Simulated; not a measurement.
Response to strain in CaS

Start from CaS in the rock salt structure (space group Fm-3m, No. 225).

```
CELL_PARAMETERS angstrom
      0.00000     2.81660     2.81660
      2.81660     0.00000     2.81660
      2.81660     2.81660     0.00000
ATOMIC_POSITIONS crystal
  Ca 0.00000 0.00000 0.00000
  S  0.50000 0.50000 0.50000
```

Cartesian axes are those of the cell as printed.

Strains are applied to the cell and any free atomic positions relax; under biaxial strain the out-of-plane vector relaxes too.

Method: PBEsol/PAW, spin-orbit coupling left out.

```tsv
biaxial strain, plane normal [111], relaxed out of plane (%)	band gap (eV)
-2.5	1.98
-2.08	2.01
-1.67	2.04
-1.25	?
-0.83	2.10
-0.42	2.13
0	2.16
```

Task: Fit E_g = E₀ + Dε (ε in %) to the rows shown and predict the withheld row.

Result: Least squares on the printed values gives E₀ = 2.16 eV, D = 72.0 meV per % of strain (largest residual 0.00 eV); this predicts 2.07 eV, and the run gives 2.07 eV, in agreement.

No phonon test of stability was made.
